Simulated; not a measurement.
## BeTe: biaxial strain +3.00 %, plane normal [001], relaxed out of plane

Take BeTe in the zinc blende structure (space group F-43m, No. 216; a = 5.664 Å) as the base. Axes: x, y, z lie along the cube axes.

It is then changed as follows: tensile biaxial strain of 3.00 % in the plane normal to [001], as in epitaxy on a mismatched substrate; the out-of-plane cell vector and the atoms relax.

The values are results of DFT with PBE, PAW potentials and a 420 eV plane-wave cutoff, no spin-orbit coupling, not measurements. k-mesh 10×10×10 (Γ-centred); smearing 0.05 eV (Fermi–Dirac).

| quantity | base | changed | shift |
|---|---|---|---|
| volume per atom | 22.71 Å³ | 23.53 Å³ | +0.826 Å³ |
| space group | F-43m (No. 216) | I-4m2 (No. 119) | – |
| shortest interatomic distance | 4.634 bohr | 4.693 bohr | +0.0584 bohr |
| energy relative to the base (free energy F) | 0 meV/atom | +13 meV/atom | +13 meV/atom |
| pressure (mean of the normal stresses, compression positive) | 0.01 GPa | -1.89 GPa | -1.895 GPa |
| band gap | 2.03 eV | 1.74 eV | -0.29 eV |
| gap character | – | indirect, Γ → M | – |
| smallest direct gap | 3.64 eV | 3.27 eV | -0.37 eV |
| hole mass | – | 0.19 mₑ out of plane, 0.35 mₑ in plane (at Γ) | – |
| valence-band top at Γ (three highest levels, from the VBM) | 0.00, 0.00, 0.00 eV | 0.00, -0.25, -0.25 eV | – |
| out-of-plane strain | – | -2.31 % | – |
| ratio −ε⊥/ε∥ | – | 0.77 | – |
| mean in-plane stress (compression positive) | – | -2.8 GPa | – |

Final structure (turned so that z lies along the plane normal):

```
CELL_PARAMETERS angstrom
      4.12485     0.00000     0.00000
      0.00000     4.12485     0.00000
      2.06243    -2.06243     2.76629
ATOMIC_POSITIONS crystal
  Be 0.00000 0.00000 0.00000
  Te 0.75000 0.75000 0.50000
```

Cost of the whole job for the changed cell (relaxation, final SCF and bands): roughly 26 core-seconds.

With Te present, leaving out spin-orbit coupling can change the band edges. Effective masses come from finite differences of ±0.01 Å⁻¹. Whether these cells are dynamically stable was not tested. k-point labels follow each cell's own Brillouin zone.
